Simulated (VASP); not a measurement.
## SiC: energy against the displacement of an atom

SiC (zinc blende, F-43m, 10.360 Å³/atom and stress up to 0.27 GPa in the undisplaced cell, cube axes along x, y and z) under a displacement u of the C atom at (1.090, 1.090, 1.090) Å, one of 2 in the cell, and of all its periodic images, along (0, 0, 1). PBEsol in VASP (plane waves, PAW), 600 eV, 12×12×12 Γ-centred mesh, Gaussian smearing 0.05 eV; the cell and the other atoms are held.

Here q stands for square of the displacement and y for E less E0.

```csv
square of the displacement (Å²),E less E0 (meV/cell)
0.0000,0.0
0.0004,3.8
0.0016,15.3
0.0049,46.7
0.0324,?
```

Question: Using a straight line, estimate the missing y at q = 0.0324 from the other rows, showing the fit.

Answer: Means: q 0.0017250, y 16.45. About the means, the sum of products is 0.14133 and the sum of squares of q is 1.4827e-5; the slope is their ratio. Least squares gives y = 0.01 + 9531·q. Residuals (row less fit): -0.01, -0.02, 0.04, -0.01; standard error 0.03 (degrees of freedom: 2). By symmetry the energy is the same for u and −u. Twice the slope is the force constant of this zone-centre displacement, 19.06 ± 0.02 eV/Å². At the withheld row, y = 0.01 + 9531 × 0.0324 = 308.81 meV/cell. The calculation gives 303.2 meV/cell, 5.61 meV/cell below the prediction (1.9 % of the range of y in the table). The row lies outside the fitted rows, so this is an extrapolation. The scatter of the fitted rows lies at the last printed digit.

A polynomial of degree 2 through the 6 other runs of the series gives 303.2 there, so most of the miss is curvature that the fit leaves out. Rows are the converged runs of the series near zero and its far end, less any whose ions stayed unrelaxed beside relaxed ones; series whose fitted rows scatter by over a few per cent of the range, as at a crossing or softening among them, aren't shown in this form. Most that stay on the fit to the last digits aren't either.
